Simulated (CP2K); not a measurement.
Input and output of a self-consistent single point for HfO2 (Fm-3m, 3 atoms in the cell) (CP2K).

Computed with CP2K with PBE, GPW, DZVP-MOLOPT-SR-GTH basis, GTH-PBE potentials (GTH_POTENTIALS).

The change in words: lattice scaled by 0.98. Reference geometry:
```xyz
3
Lattice="3.4967 0.0000 0.0000 1.7484 3.0282 0.0000 1.7484 1.0094 2.8551" Properties=species:S:1:pos:R:3 pbc="T T T"
Hf     0.0000     0.0000     0.0000
O      5.2451     3.0282     2.1413
O      1.7484     1.0094     0.7138
```

Reference input (self-consistent single point, DFT PBE, GPW, DZVP-MOLOPT-SR-GTH basis, GTH-PBE potentials (GTH_POTENTIALS)): CUTOFF = 500 Ry; REL_CUTOFF = 50 Ry; KPOINTS/SCHEME = MONKHORST-PACK 12 12 12; GAMMA_CENTERED = T; XC_FUNCTIONAL = PBE; Hf/BASIS_SET = DZVP-MOLOPT-SR-GTH; Hf/POTENTIAL = GTH-PBE-q12; O/BASIS_SET = DZVP-MOLOPT-SR-GTH; O/POTENTIAL = GTH-PBE-q6; METHOD = GPW; EPS_DEFAULT = 1e-10; NGRIDS = 5. This run's input differs from it in these lines:

```diff
@@ -60,5 +60,5 @@
     &CELL
-      A 3.49671700 0.00000000 0.00000000
-      B 1.74835800 3.02824500 0.00000000
-      C 1.74835800 1.00941500 2.85505700
+      A 3.42678200 0.00000000 0.00000000
+      B 1.71339100 2.96768100 0.00000000
+      C 1.71339100 0.98922700 2.79795600
       PERIODIC XYZ
```

Output, abridged:

```
 SCF WAVEFUNCTION OPTIMIZATION

  Step     Update method      Time    Convergence         Total energy    Change
     1 NoMix/Diag. 0.20E+00      -     1.83445587       -81.9606117689 -8.20E+01
     2 Broy./Diag. 0.20E+00      -     0.09907792       -77.9604431957  4.00E+00
     3 Broy./Diag. 0.20E+00      -     0.26121323       -80.2623631267 -2.30E+00
     4 Broy./Diag. 0.20E+00      -     0.04742313       -82.0183376848 -1.76E+00
     5 Broy./Diag. 0.20E+00      -     0.06631557       -81.2606150790  7.58E-01
     6 Broy./Diag. 0.20E+00      -     0.00652556       -81.5817479930 -3.21E-01
   [... 4 lines left out ...]
    11 Broy./Diag. 0.20E+00      -     0.00044243       -81.5461765052  4.93E-05
    12 Broy./Diag. 0.20E+00      -     0.00002587       -81.5452525544  9.24E-04
    13 Broy./Diag. 0.20E+00      -     0.00002019       -81.5453445689 -9.20E-05
    14 Broy./Diag. 0.20E+00      -     0.00000074       -81.5453784742 -3.39E-05
  *** SCF run converged in    14 steps ***

  Overlap energy of the core charge distribution:               0.00000001251101
  Self energy of the core charge distribution:               -155.59107489985212
  Core Hamiltonian energy:                                     39.95212734261393
  Hartree energy:                                              47.50336274144218
  Exchange-correlation energy:                                -13.40979367092148

  Total energy:                                               -81.54537847420646

                     Mulliken Population Analysis

 #  Atom  Element  Kind  Atomic population                           Net charge
       1     Hf       1         10.578569                              1.421431
       2     O        2          6.710716                             -0.710716
   [... lines left out ...]

 STRESS| Analytical stress tensor [bar]
 STRESS|                        x                   y                   z
 STRESS|      x        4.02045410808E+05   4.91831131340E+01   3.47776878138E+01
 STRESS|      y        4.91831131340E+01   4.01987475225E+05   1.99674464578E+01
 STRESS|      z        3.47776878138E+01   1.99674464578E+01   4.01974014671E+05
 STRESS| 1/3 Trace                                             4.02002300235E+05
```

The run converged in 14 iterations. Against the reference run the free energy goes up by 105 meV/atom, the pressure goes from 17.92 to 40.20 GPa and the gap on the mesh goes from 4.170 to 4.323 eV.

The starting cell comes from a database of computed structures (which also holds hypothetical and non-ambient phases and stackings), without a prior relaxation at this level. Its lattice was rescaled by a random factor within 2.5 % of one. For this run, on top of that: lattice scaled by 0.98. Spin-orbit coupling is off. Values carry the incompleteness of an atom-centred basis. With a pressure of about 40 GPa the cell is away from its equilibrium volume at this level.

Cost on one core of a shared machine: roughly 2 min.
